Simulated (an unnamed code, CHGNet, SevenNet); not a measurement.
SrO₂ (I4/mmm, No. 139; cell taken from a computed entry): properties by level of theory

```tsv
level (code)	lattice parameter a (Å)	c axis length (Å)
CHGNet 0.3.0	3.576	6.670
SevenNet-l3i5	3.579	6.754
LDA (unnamed code)	3.475	6.461
PBE-D3(BJ) (unnamed code)	3.540	6.706
r²SCAN+rVV10 (unnamed code)	3.524	6.623
```

Caveats: the relaxation could not lower the start's symmetry, so the cell can be a saddle point above a distorted one (CHGNet 0.3.0, SevenNet-l3i5, PBE-D3(BJ)). The unnamed code's density-functional and Hartree–Fock values are scalar-relativistic unless marked +SOC, with PAW data made under PBE.

The computed numbers hold no vibrational or temperature effects.

The unnamed code is a program for electronic structure.
